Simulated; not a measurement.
Defect migration in wurtzite AlN: interstitial Li, charge state +1. All values below come from PBE, PAW (plane waves to 420 eV).

Cell of 72 host sites held at the relaxed PBE lattice; the Γ point alone; Fermi-Dirac width 0.01 eV, spin-restricted; finite-size errors left in. Static, classical nuclei. The charge state is imposed; whether it is stable for some Fermi level was not computed. Sites that were not tried may lie lower.

Barriers: single points on a 2×2×2 k-point mesh shifted by half a step along c at the bands' geometries.

Relaxed starting cell (atoms counted from 1):

```
CELL_PARAMETERS angstrom
      9.39076     0.00000     0.00000
     -4.69538     8.13264     0.00000
      0.00000     0.00000    10.03632
ATOMIC_POSITIONS crystal
  Al 0.23005 0.11512 0.25462
  Al 0.22218 0.11119 0.74859
  Al 0.22163 0.44374 0.24816
  Al 0.22299 0.44650 0.74565
  Al 0.22161 0.77807 0.24817
  Al 0.22296 0.77669 0.74566
  Al 0.55538 0.11130 0.24945
  Al 0.55511 0.11079 0.74899
  Al 0.55537 0.44427 0.24946
  Al 0.55512 0.44453 0.74899
  Al 0.55592 0.77806 0.24817
  Al 0.55319 0.77671 0.74566
  Al 0.88454 0.11516 0.25461
  Al 0.88848 0.11122 0.74860
  Al 0.88837 0.44430 0.24945
  Al 0.88888 0.44457 0.74898
  Al 0.88453 0.76960 0.25463
  Al 0.88844 0.77748 0.74861
  Al 0.11112 0.22277 0.50049
  Al 0.11632 0.23314 0.99005
  Al 0.11045 0.55533 0.49735
  Al 0.11045 0.55532 0.99854
  Al 0.11109 0.88853 0.50050
  Al 0.11628 0.88337 0.99005
  Al 0.44545 0.22282 0.50078
  Al 0.44436 0.22228 0.99903
  Al 0.44436 0.55535 0.49737
  Al 0.44434 0.55534 0.99853
  Al 0.44432 0.88921 0.49736
  Al 0.44433 0.88922 0.99854
  Al 0.77682 0.22286 0.50078
  Al 0.77738 0.22229 0.99902
  Al 0.77681 0.55419 0.50078
  Al 0.77738 0.55533 0.99903
  Al 0.77691 0.88858 0.50050
  Al 0.76651 0.88339 0.99007
  N  0.22247 0.11133 0.44278
  N  0.21961 0.10991 0.94152
  N  0.22148 0.44347 0.43894
  N  0.22447 0.44947 0.93718
  N  0.22145 0.77821 0.43893
  N  0.22446 0.77520 0.93720
  N  0.55548 0.11152 0.44030
  N  0.55510 0.11073 0.94047
  N  0.55547 0.44416 0.44031
  N  0.55509 0.44457 0.94047
  N  0.55621 0.77822 0.43893
  N  0.55020 0.77522 0.93719
  N  0.88832 0.11139 0.44278
  N  0.88977 0.10994 0.94154
  N  0.88814 0.44418 0.44030
  N  0.88894 0.44459 0.94047
  N  0.88829 0.77717 0.44280
  N  0.88974 0.78008 0.94155
  N  0.10868 0.21788 0.18733
  N  0.11103 0.22261 0.69164
  N  0.11068 0.55543 0.18964
  N  0.11037 0.55529 0.68826
  N  0.10865 0.89098 0.18733
  N  0.11100 0.88862 0.69167
  N  0.44577 0.22298 0.19034
  N  0.44421 0.22221 0.69153
  N  0.44424 0.55545 0.18962
  N  0.44440 0.55531 0.68828
  N  0.44424 0.88900 0.18963
  N  0.44437 0.88929 0.68827
  N  0.77667 0.22300 0.19033
  N  0.77744 0.22223 0.69153
  N  0.77667 0.55389 0.19034
  N  0.77744 0.55544 0.69153
  N  0.78179 0.89102 0.18736
  N  0.77707 0.88868 0.69165
  Li 0.99967 0.99993 0.11240
```
Cell charge +1.

End state 1 differs by these moves (Å; atoms that move under 0.08 Å are left out):

| atom | element | Δx | Δy | Δz |
|---|---|---|---|---|
| 2 | Al | 0.08 | 0.04 | -0.08 |
| 14 | Al | -0.08 | 0.04 | -0.08 |
| 18 | Al | 0.00 | -0.09 | -0.08 |
| 20 | Al | 0.00 | -0.02 | 0.15 |
| 24 | Al | -0.02 | 0.01 | 0.15 |
| 36 | Al | 0.02 | 0.01 | 0.15 |
| 73 | Li | 0.00 | 0.00 | -2.50 |

Question: Predict the forward and backward barriers to end state 1 from PBE, PAW.

Answer: forward 1.42 eV, backward 1.42 eV; at the saddle point atom 73 has neighbours 3 Al at 2.02; 3 N at 1.83 Å. The saddle point's order was not checked, and it lies on a symmetry element of the cell, where a band can be held.
